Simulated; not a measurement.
Co on monolayer 1H MoS2, one in a 3x3 cell, energies for each (79.0 Å²). Energies are against an atom of hcp Co, ferromagnetic, without zero-point or thermal terms; each row is named by its start.

Host crystal: monolayer 1H MoS2, with a band gap (PBE, scalar-relativistic without spin-orbit coupling).

Level of theory: PBE (plane waves to 420 eV, PAW).

Model: 28-atom slab, 2x2x1 mesh, Fermi-Dirac 0.01 eV, dipole correction, 1 atoms held, the rest relaxed; each run with such symmetry as its start has; spin-polarised, no spin-orbit, no U, no dispersion correction.

A negative adsorption energy means that the adsorbate is more stable on the surface than in its reference. Starts that drift may end in the same place. Heights count from the host atoms within 0.3 Å of the top one.

```
starting site            E_ads (eV)  height (Å)  nearest host atom (Å)   bonded to  change of the vacuum step (eV)  lateral drift (Å)  moment (μB)
-----------------------  ----------  ----------  ---------------------  ----------  ------------------------------  -----------------  -----------
top S                          2.34        0.97                 S 2.10    Mo + 3 S                           -0.53                1.9          1.0
over Mo at depth 1.6 Å         2.34        0.97                 S 2.09    Mo + 3 S                           -0.53                0.1          1.0
hollow S-S-S                   2.65         [?]                 S 2.05  3 Mo + 3 S                           -0.32                0.0          1.0
bridge S-S (span 3.2 Å)        2.34        0.97                 S 2.10    Mo + 3 S                           -0.53                0.8          1.0
```

Problem. Some entries are withheld; supply them.

Solution. 
- hollow S-S-S, height (Å): 0.61
